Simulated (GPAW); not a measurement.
# How far to go with the plane-wave cutoff: I (Cm, 4 atoms in the cell)

```
CELL_PARAMETERS angstrom
      2.40218    -3.64590     0.00000
      2.40218     3.64590     0.00000
      0.00000     0.00000     9.81937
ATOMIC_POSITIONS crystal
  I  0.84600 0.84600 0.88809
  I  0.65400 0.65400 0.38300
  I  0.34600 0.34600 0.61700
  I  0.15400 0.15400 0.11700
```

Computed with PBE, GPAW PAW datasets PBE (gpaw-data 1.0.1) (plane waves; GPAW).

Base settings: mode = pw; ecut = 550 eV; xc = PBE; kpts = 2 2 1; mesh shift (steps) = 0 0 0; occupations.name = fermi-dirac; occupations.width = 0.02 eV; nbands = -4; convergence.forces = 0.001 eV/Å; convergence.bands = -2.

The second cell is the first with its lattice scaled by 0.98.

The mesh stays at the base's, so the ladder's end is converged at best in this setting alone.

Only quantities that move along the ladder and can be compared are tabulated; the gap is left out on so coarse a mesh.

The count of work is k-points × plane waves × bands × iterations; it is no time. 

The starting cell has typed, rounded lattice constants, without a prior relaxation at this level. Its lattice was rescaled by up to half a per cent. One atom was moved a little off its site on purpose. In the base run, forces exceed 1 eV/Å. The mesh is very coarse (it stands for a supercell whose shortest vector is 9 Å): a converged loop gives no converged values here.

Steps (ecut): 190 eV; 220 eV; 250 eV; 275 eV; 300 eV; 330 eV; 385 eV; 440 eV; 495 eV; 550 eV; 605 eV; 660 eV; 740 eV; 825 eV; 960 eV; 1100 eV; 1320 eV.

### Question
What is the coarsest ecut that holds the forces within 0.005 eV/Å of the last step, with all finer ones?

### Answer
220 eV, at 0.075 of the last step's count of work; the step before is off by 0.010 eV/Å.

### Question
What is the coarsest ecut that holds the pressure within 0.05 GPa of the last step, with all finer ones?

### Answer
220 eV, at 0.075 of the last step's count of work; the step before is off by 0.19 GPa.

### Question
What is the coarsest ecut that holds the energy of the compressed cell less the first within 0.2 meV/atom of the last step, with all finer ones?

### Answer
385 eV, at 0.19 of the last step's count of work; the step before is off by 0.25 meV/atom.

```csv
ecut,free energy less the last step's (meV/atom),energy of the compressed cell less the first (meV/atom),pressure (GPa),largest difference of a force vector from the last step's (eV/Å),count of work / last
190 eV,11.67,34.18,1.08,0.010,0.063
220 eV,4.84,34.64,1.26,0.002,0.075
250 eV,4.43,34.73,1.31,0.005,0.092
275 eV,4.60,34.52,1.28,0.004,0.11
300 eV,3.67,34.57,1.25,0.002,0.12
330 eV,2.19,34.49,1.25,0.003,0.15
385 eV,1.06,34.27,1.27,0.003,0.19
440 eV,0.83,34.20,1.27,0.001,0.19
495 eV,0.71,34.21,1.27,0.001,0.23
550 eV,0.58,34.26,1.27,0.001,0.27
605 eV,0.45,34.27,1.27,0.001,0.31
660 eV,0.32,34.28,1.27,0.001,0.35
740 eV,0.16,34.26,1.27,0.001,0.42
825 eV,0.07,34.26,1.27,0.001,0.49
960 eV,0.01,34.25,1.27,0.000,0.62
1100 eV,0.00,34.25,1.27,0.000,0.76
1320 eV,0.00,34.25,1.27,0.000,1.0
```

The energy difference between the two cells stays within 1 meV/atom of the last step's from 190 eV on, the total only from 440 eV on: much of the error is common to both cells and cancels.

Two neighbours can agree and both be off: 220 eV and 250 eV differ by 0.41 meV/atom in the free energy, yet lie about 4.4 meV/atom from the last step.
